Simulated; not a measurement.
Checking a run of the unnamed code on Pd (Fm-3m, 1 atom in the cell). The aim is a self-consistent single point with DFT, PBEsol, plane waves, default PAW files made with PBE.

Cell that was meant: a = 2.7699 Å, b = 2.7699 Å, c = 2.7699 Å, α = 60.00°, β = 60.00°, γ = 60.00°.

Part of the input:

Unnamed-code input:
```yaml
    - [1.958650, 1.958650, 0.000000]
  atoms:
    - { symbol: Pd, position_ang: [0.000000, 0.000000, 0.000000], spin: 1.0 }
basis:
  ecutrho_ratio: 1
kpoints:
  mp_grid: { grid: [19, 19, 19] }
hamiltonian:
```

Output (repeated stretches shortened):

```
WARN basis.ecutwfc = 420 eV, the default
   [... lines left out ...]
k-points: 220 of 6859
PAW frozen core: Pd, regenerated for the run's functional, and the local potential with it
Initial density: superposition of atomic densities (chi_scale 0.1, normalization cell)
Starting moments: Σ|m| = 1 μB on 1 of 1 site
Initial wavefunctions: pseudopotential atomic-orbital guess
Eigensolver: davidson
Functional: x = pbesol(κ = 0.804, μ = 0.12345679012345678), c = pbesol(β = 0.046)
SCF iter   1: F=—  HF=-6907.934452 eV  |F-HF|=—  |Δ(HF+E_count)|=         —  Δρ=1.13e-1 (↑1.13e-1 ↓6.12e-2)  dr2=4.25e0  dr2_m=1.72e-1  M=0.503 μB ∫|m|=0.524 μB  β_m=0.30  ethr=3.10e-3  ⟨swp⟩=5.0  Hψ=31866  notcnv=0
all-band conjugate gradients solve this SCF's bands
preconditioner: auto → none
   [... lines left out ...]
SCF iter  10: F=—  HF=-6906.859157 eV  |F-HF|=—  |Δ(HF+E_count)|=  2.32e-10  Δρ=9.27e-7 (↑9.11e-7 ↓9.27e-7)  dr2=4.23e-13  dr2_m=1.16e-10  M=-0.000 μB ∫|m|=0.000 μB  β_m=0.99  ethr=4.98e-11  ⟨swp⟩=2.9  Hψ=13949  notcnv=0
SCF iter  11: F=-6906.859157 eV  HF=-6906.859157 eV  |F-HF|=9.09e-13  |Δ(HF+E_count)|=  1.24e-10  Δρ=6.81e-8 (↑6.81e-8 ↓5.53e-8)  dr2=3.83e-14  dr2_m=5.09e-13  M=-0.000 μB ∫|m|=0.000 μB  ethr=1.00e-12  ⟨swp⟩=2.0  Hψ=11061  notcnv=0
SCF 1 converged in 11 iterations: F = -6906.859157 eV  dr2 = 3.83e-14
the search or the solves at the SCF's close seem to have found levels that the self-consistency loop had missed (the run counts 1) …
   [... lines left out ...]
WARN: the starting moments were not kept: the SCF closed with an absolute magnetisation of 2.3e-6 μB, where they sum to 1 μB in size (1 site) …
Absolute magnetization: 0.0000 μB (∫|ρ↑−ρ↓|, with the PAW one-centre terms)
Free energy (F): -6906.859157 eV
Fermi energy:    19.236526 eV
   [... lines left out ...]
  P = ⅓ Tr σ = 4.5394 GPa (45.394 kbar)
  The stress holds the Pulay correction, which leaves out the density cutoff's part. Without it, at fixed plane waves, as pw.x and ABINIT print it …
   [... lines left out ...]
```

Problem. Is this run sound? If not, what is wrong?

Solution. The run is not sound. The fault is a density cutoff or grid that is too coarse. The density and potential grid has to resolve products of orbitals and any augmentation charge. To fix it, restore the density cutoff. The run converged in 11 iterations without an error; against the sound input the free energy goes down by 161 meV/atom and the pressure goes from -5.37 to 4.54 GPa. The full log also holds (shortened here): “WARN basis.ecutrho_ratio = 1 (ecutrho = 420 eV) is below the records' recommended cutoff”. At a fixed set of plane waves, without the program's Pulay estimate, the pressure is 4.39 GPa against -5.41 GPa.

The sound input it was made from differs as follows (other fixes are possible):
```diff
-basis:
-  ecutrho_ratio: 1
```

With that input, the run converged in 11 iterations: free energy E − TS (on the zero of these files) -6906.6979 eV; Fermi level (on the code's own zero) 19.21 eV; pressure -5.37 GPa; size of the cell's spin moment 0.00 μB (DFT, PBEsol, plane waves, default PAW files made with PBE).

On the sound input: the starting cell comes from a database of computed structures (which also holds hypothetical and non-ambient phases and stackings), without a prior relaxation at this level. The starting moments vanished: the run ended non-magnetic. The program warned that a starting moment was not kept. With a pressure of about -5 GPa the cell is away from its equilibrium volume at this level. The unnamed code's pressure includes its estimate of the finite-basis (Pulay) stress.
